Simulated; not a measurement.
This concerns the energy of configuration A over configuration B. The value is E(A) − E(B).

Cell A: a slab of Al (fcc, Fm-3m) cut along (111), 92 atoms, hexagonal cell of 11.26 Å (109.9 Å²), symmetry P3m1, 12.7 Å thick under 16 Å of vacuum, in-plane vectors held at the crystal's; planes from bottom to top: Al16 × 5 | C6H6, its two faces unlike (dipole correction applied); added, foreign or displaced atoms, above the top plane: C6H6 with no bond to the solid, its nearest contact C···Al 3.50 Å; spin state with PBE: run without spin, k-point mesh 4×4×1.
```
Al40C3H3
1.0
   11.26401     0.00000     0.00000
    5.63201     9.75492     0.00000
    0.00000     0.00000    28.44197
Al C H
80 6 6
Direct
  0.91678   0.16661   0.27800
  0.16661   0.16661   0.27800
  0.41669   0.16651   0.27813
  0.66680   0.16651   0.27813
  0.91667   0.41666   0.27795
  0.16651   0.41669   0.27813
  0.41667   0.41667   0.27823
  0.66680   0.41669   0.27813
  0.91657   0.66671   0.27803
  0.16651   0.66680   0.27813
  0.41669   0.66680   0.27813
  0.66671   0.66671   0.27803
  0.91667   0.91667   0.27795
  0.16661   0.91678   0.27800
  0.41666   0.91667   0.27795
  0.66671   0.91657   0.27803
  0.00000   0.00000   0.36069
  0.24999   0.00000   0.36069
  0.49999   0.99979   0.36081
  0.75022   0.99979   0.36081
  0.00000   0.24999   0.36069
  0.24985   0.24985   0.36083
  0.50014   0.24972   0.36087
  0.75031   0.24985   0.36083
  0.99979   0.49999   0.36081
  0.24972   0.50014   0.36087
  0.50014   0.50014   0.36087
  0.75022   0.49999   0.36081
  0.99979   0.75022   0.36081
  0.24985   0.75031   0.36083
  0.49999   0.75022   0.36081
  0.75000   0.75000   0.36082
  0.08333   0.08333   0.44197
  0.33332   0.08300   0.44213
  0.58357   0.08286   0.44202
  0.83368   0.08300   0.44213
  0.08300   0.33332   0.44213
  0.33310   0.33310   0.44182
  0.58381   0.33310   0.44182
  0.83368   0.33332   0.44213
  0.08286   0.58357   0.44202
  0.33310   0.58381   0.44182
  0.58357   0.58357   0.44202
  0.83327   0.58346   0.44224
  0.08300   0.83368   0.44213
  0.33332   0.83368   0.44213
  0.58346   0.83327   0.44224
  0.83327   0.83327   0.44224
  0.91681   0.16660   0.52351
  0.16660   0.16660   0.52351
  0.41684   0.16625   0.52294
  0.66691   0.16625   0.52294
  0.91660   0.41680   0.52370
  0.16625   0.41684   0.52294
  0.41667   0.41667   0.52226
  0.66691   0.41684   0.52294
  0.91668   0.66666   0.52370
  0.16625   0.66691   0.52294
  0.41684   0.66691   0.52294
  0.66666   0.66666   0.52370
  0.91660   0.91660   0.52370
  0.16660   0.91681   0.52351
  0.41680   0.91660   0.52370
  0.66666   0.91668   0.52370
  0.99993   0.99993   0.60639
  0.25014   0.99993   0.60639
  0.49988   0.00048   0.60643
  0.74964   0.00048   0.60643
  0.99993   0.25014   0.60639
  0.25007   0.25007   0.60539
  0.49977   0.25046   0.60515
  0.74986   0.25007   0.60539
  0.00048   0.49988   0.60643
  0.25046   0.49977   0.60515
  0.49977   0.49977   0.60515
  0.74964   0.49988   0.60643
  0.00048   0.74964   0.60643
  0.25007   0.74986   0.60539
  0.49988   0.74964   0.60643
  0.75000   0.75000   0.60643
  0.29255   0.54073   0.72488
  0.41672   0.54073   0.72488
  0.54073   0.41672   0.72488
  0.54073   0.29255   0.72488
  0.41672   0.29255   0.72488
  0.29255   0.41672   0.72488
  0.19568   0.63757   0.72477
  0.41675   0.63757   0.72477
  0.63757   0.41675   0.72477
  0.63757   0.19568   0.72477
  0.41675   0.19568   0.72477
  0.19568   0.41675   0.72477
```

Cell B: a slab of Al (fcc, Fm-3m) cut along (111), 92 atoms, hexagonal cell of 11.26 Å (109.9 Å²), symmetry P3m1, 13.6 Å thick under 19 Å of vacuum, in-plane vectors held at the crystal's; planes from bottom to top: Al16 × 5 | C6H6, its two faces unlike (dipole correction applied); added, foreign or displaced atoms, above the top plane: C6H6 with no bond to the solid, its nearest contact C···Al 4.29 Å; spin state with PBE: run without spin, k-point mesh 4×4×1.
```
Al40C3H3
1.0
   11.26401     0.00000     0.00000
    5.63201     9.75492     0.00000
    0.00000     0.00000    32.08024
Al C H
80 6 6
Direct
  0.91667   0.16667   0.25760
  0.16667   0.16667   0.25760
  0.41667   0.16667   0.25760
  0.66666   0.16667   0.25760
  0.91666   0.41667   0.25759
  0.16667   0.41667   0.25760
  0.41667   0.41667   0.25761
  0.66666   0.41667   0.25760
  0.91667   0.66667   0.25759
  0.16667   0.66666   0.25760
  0.41667   0.66666   0.25760
  0.66667   0.66667   0.25759
  0.91666   0.91666   0.25759
  0.16667   0.91667   0.25760
  0.41667   0.91666   0.25759
  0.66667   0.91667   0.25759
  0.99999   0.99999   0.33095
  0.25002   0.99999   0.33095
  0.50000   0.00001   0.33094
  0.74999   0.00001   0.33094
  0.99999   0.25002   0.33095
  0.25002   0.25002   0.33096
  0.49999   0.25001   0.33097
  0.74997   0.25002   0.33096
  0.00001   0.50000   0.33094
  0.25001   0.49999   0.33097
  0.49999   0.49999   0.33097
  0.74999   0.50000   0.33094
  0.00001   0.74999   0.33094
  0.25002   0.74997   0.33096
  0.50000   0.74999   0.33094
  0.75000   0.75000   0.33093
  0.08333   0.08333   0.40316
  0.33337   0.08336   0.40318
  0.58331   0.08338   0.40319
  0.83328   0.08336   0.40318
  0.08336   0.33337   0.40318
  0.33336   0.33336   0.40323
  0.58328   0.33336   0.40323
  0.83328   0.33337   0.40318
  0.08338   0.58331   0.40319
  0.33336   0.58328   0.40323
  0.58331   0.58331   0.40319
  0.83333   0.58333   0.40315
  0.08336   0.83328   0.40318
  0.33337   0.83328   0.40318
  0.58333   0.83333   0.40315
  0.83333   0.83333   0.40315
  0.91657   0.16672   0.47540
  0.16672   0.16672   0.47540
  0.41671   0.16678   0.47551
  0.66651   0.16678   0.47551
  0.91665   0.41669   0.47540
  0.16678   0.41671   0.47551
  0.41667   0.41667   0.47563
  0.66651   0.41671   0.47551
  0.91672   0.66664   0.47540
  0.16678   0.66651   0.47551
  0.41671   0.66651   0.47551
  0.66664   0.66664   0.47540
  0.91665   0.91665   0.47540
  0.16672   0.91657   0.47540
  0.41669   0.91665   0.47540
  0.66664   0.91672   0.47540
  0.99999   0.99999   0.54872
  0.25002   0.99999   0.54872
  0.49999   0.00007   0.54880
  0.74994   0.00007   0.54880
  0.99999   0.25002   0.54872
  0.25006   0.25006   0.54891
  0.49994   0.25012   0.54928
  0.74987   0.25006   0.54891
  0.00007   0.49999   0.54880
  0.25012   0.49994   0.54928
  0.49994   0.49994   0.54928
  0.74994   0.49999   0.54880
  0.00007   0.74994   0.54880
  0.25006   0.74987   0.54891
  0.49999   0.74994   0.54880
  0.75000   0.75000   0.54870
  0.29269   0.54064   0.68056
  0.41667   0.54064   0.68056
  0.54064   0.41667   0.68056
  0.54064   0.29269   0.68056
  0.41667   0.29269   0.68056
  0.29269   0.41667   0.68056
  0.19595   0.63738   0.68073
  0.41667   0.63738   0.68073
  0.63738   0.41667   0.68073
  0.63738   0.19595   0.68073
  0.41667   0.19595   0.68073
  0.19595   0.41667   0.68073
```

Computed with an electronic-structure code (plane waves, PAW), its PAW set soft_1, cutoff 420 eV, 500 eV for r2SCAN. The structures come from relaxations with PBE+D3(BJ) within the held lattices; other levels are single points on them. In both, benzene lies flat over the same hollow site in the same orientation, and they differ mainly in its height. The energy changes so slowly with height that forces can fall under the threshold away from a minimum, so the two are best read as two heights of one adsorption geometry, not as two separate minima. Neutral cells; Fermi-Dirac smearing of at most 0.10 eV in the solids, energies taken to zero width. The lattices are those relaxed with PBE+D3(BJ), so at other levels the solids can be strained, but both slabs share the same in-plane lattice, so this largely cancels in the difference. Larger cells are relaxed from a start prepared with the learned potential CHGNet, on a coarser mesh till forces fall under 0.03 eV/Å, which some starts already meet. A dispersion term (D3(BJ), or D4 for r2SCAN) was computed beside these levels and is taken off wherever the name lacks it. No zero-point or thermal terms. The relaxations kept the symmetry of their starts. Values are for these cell sizes. Cell A has symmetry P3m1 and got no random move, so less symmetric positions, which may lie lower, weren't tried. Cell B has symmetry P3m1 and got no random move, so less symmetric positions, which may lie lower, weren't tried.

Levels: PBE, PBE+D3(BJ), LDA, RPBE, r2SCAN, r2SCAN+D4.

Task: Say for each level which of the two is the more stable.

Result: B: PBE (0.13), RPBE (0.32); A: PBE+D3(BJ) (-0.17), LDA (-0.19), r2SCAN+D4 (-0.09); too close to call: r2SCAN (0.02) (values in eV; within 0.05 eV of zero counts as too close to call). The levels span 0.51 eV, from LDA (-0.19) to RPBE (0.32). They disagree on the sign.

The program is a code for electronic structure.
